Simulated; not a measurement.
A structure of Sc-slab on WSe2 (a run towards one local minimum of the spacing) (WSe2 trigonal-prismatic (1H); facing atoms over hollows or bridges; layers strained to one cell) off equilibrium:

```xyz
7
Lattice="3.2855 0.0000 0.0000 -1.6427 2.8453 0.0000 0.0000 0.0000 31.9100" Properties=species:S:1:pos:R:3 pbc="T T T"
Se     1.6427     0.9484     9.0940
W      0.0000     1.8969    10.7962
Se     1.6427     0.9484    12.5543
Sc     0.0000     0.0000    15.2265
Sc     1.6427     0.9484    17.6646
Sc     0.0000     0.0000    20.2709
Sc     1.6427     0.9484    22.7734
```

Computed with PBE+D3(BJ) (plane waves to 420 eV, PAW). Scalar-relativistic, without spin–orbit coupling. Its k-point mesh 15×15×1, Fermi–Dirac width 0.05 eV. A dipole correction is on.

Problem. What forces act on the atoms (eV/Å, in the order given)?

Solution. 
```json
[
 {"atom": "Se1", "Fx": "0.000", "Fy": "0.000", "Fz": "0.310"},
 {"atom": "W2", "Fx": "0.000", "Fy": "0.000", "Fz": "0.025"},
 {"atom": "Se3", "Fx": "0.000", "Fy": "0.000", "Fz": "0.032"},
 {"atom": "Sc4", "Fx": "0.000", "Fy": "0.000", "Fz": "-0.398"},
 {"atom": "Sc5", "Fx": "0.000", "Fy": "0.000", "Fz": "0.132"},
 {"atom": "Sc6", "Fx": "0.000", "Fy": "0.000", "Fz": "-0.078"},
 {"atom": "Sc7", "Fx": "0.000", "Fy": "0.000", "Fz": "-0.022"}
]
```
